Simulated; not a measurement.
## A computed series for PbTiO3: pressure series

Start from PbTiO3 in the cubic perovskite structure (space group Pm-3m, No. 221).

```xyz
5
Lattice="3.9665 0.0000 0.0000 0.0000 3.9665 0.0000 0.0000 0.0000 3.9665" Properties=species:S:1:pos:R:3 pbc="T T T"
Pb     0.0000     0.0000     0.0000
Ti     1.9833     1.9833     1.9833
O      0.0000     1.9833     1.9833
O      1.9833     1.9833     0.0000
O      1.9833     0.0000     1.9833
```

Cell and atoms are relaxed at each pressure.

Level of theory: plane-wave PAW DFT at the PBE level (unnamed code 420 eV), no spin-orbit coupling, earlier PAW set.

```csv
change,band gap,hole mass,density,shortest interatomic distance
base,1.66 eV,–,8.06 g/cm³,3.748 bohr
pressure −2 GPa,1.67 eV,–,7.97 g/cm³,3.763 bohr
pressure −1 GPa,1.67 eV,"0.24 mₑ along k, 0.77 mₑ across (at X)",8.02 g/cm³,3.755 bohr
pressure 0.9 GPa,1.66 eV,"0.24 mₑ along k, 0.77 mₑ across (at X)",8.11 g/cm³,3.741 bohr
pressure 4.5 GPa,1.63 eV,–,8.26 g/cm³,3.717 bohr
pressure 9 GPa,1.60 eV,"0.22 mₑ along k, 0.75 mₑ across (at X)",8.45 g/cm³,3.690 bohr
pressure 15 GPa,1.56 eV,"0.21 mₑ along k, 0.74 mₑ across (at X)",8.68 g/cm³,3.657 bohr
pressure 22.5 GPa,(withheld),(withheld),(withheld),(withheld)
pressure 30 GPa,1.45 eV,–,9.18 g/cm³,3.589 bohr
```

**Question.** Some entries are withheld; estimate them.

**Answer.** 
- pressure 22.5 GPa, band gap: 1.51 eV
- pressure 22.5 GPa, hole mass: 0.20 mₑ along k, 0.73 mₑ across (at X)
- pressure 22.5 GPa, density: 8.94 g/cm³
- pressure 22.5 GPa, shortest interatomic distance: 3.621 bohr

With Pb present, leaving out spin-orbit coupling can change the band edges. Load acts through the strain it causes; cell and atoms are relaxed under it. Masses are band curvatures over ±0.01 Å⁻¹ around the edge. Along k means along the line from Γ to the band edge. Whether these cells are dynamically stable was not tested. Competing high-pressure phases were not computed. The final runs are not spin-polarised. Many cubic perovskites are stable only at high temperature; tilts and polar distortions were not tested. This is not the structure that PbTiO3 has at room temperature and ambient pressure.
